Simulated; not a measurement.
# Effect of strain tensor (xx, yy, zz, yz, xz, xy) = (+1.03, +0.78, −2.34, +0.66, −0.77, +0.85) % on HfO2

Take HfO2 (space group P4_2/nmc, No. 137; a = 3.605 Å, c = 5.265 Å) as the base. Axes: x, y, z lie along a, b, c of the conventional cell.

One thing is altered: the symmetric strain tensor [0.0103 0.0084 -0.0077; 0.0084 0.0078 0.0066; -0.0077 0.0066 -0.0234]; the atoms relax in the strained cell.

Level of theory: PBE (PAW; 420 eV plane waves; no spin-orbit coupling), earlier PAW set. k-mesh 9×9×6 (Γ-centred); smearing 0.05 eV (Fermi–Dirac).

```csv
quantity,base,changed,shift
volume per atom,11.40 Å³,11.34 Å³,-0.066 Å³
space group,P4_2/nmc (No. 137),P-1 (No. 2),–
energy relative to the base (free energy F),0 meV/atom,+9.0 meV/atom,+9.0 meV/atom
"pressure (mean of the normal stresses, compression positive)",0.00 GPa,-0.33 GPa,-0.33 GPa
band gap,4.67 eV,4.34 eV,-0.33 eV
gap character,–,"indirect, k = (0.222, -0.222, 0) in the run's primitive reciprocal basis → Γ",–
smallest direct gap,4.73 eV,4.41 eV,-0.32 eV
largest internal atomic displacement,–,0.033 Å,–
"stress (xx, yy, zz, yz, xz, xy; compression positive)",–,"(-3.70, -3.42, 6.13, -0.15, 0.13, -2.94) GPa",–
```

Final structure:

```xyz
6
Lattice="3.6419 0.0305 -0.0278 0.0305 3.6329 0.0236 -0.0405 0.0345 5.1418" Properties=species:S:1:pos:R:3 pbc="T T T"
Hf     0.0250     0.0212    -0.0012
Hf     1.7909     1.8277     2.5700
O      0.0128     1.8257     1.0294
O     -0.0157     1.8360     3.5995
O      1.8031     0.0232     1.5394
O      1.7911     0.0474     4.1111
```

With Hf present, leaving out spin-orbit coupling can change the band edges. No phonon test of stability was made. This is not the structure that HfO2 has at room temperature and ambient pressure. k-point labels follow each cell's own Brillouin zone.
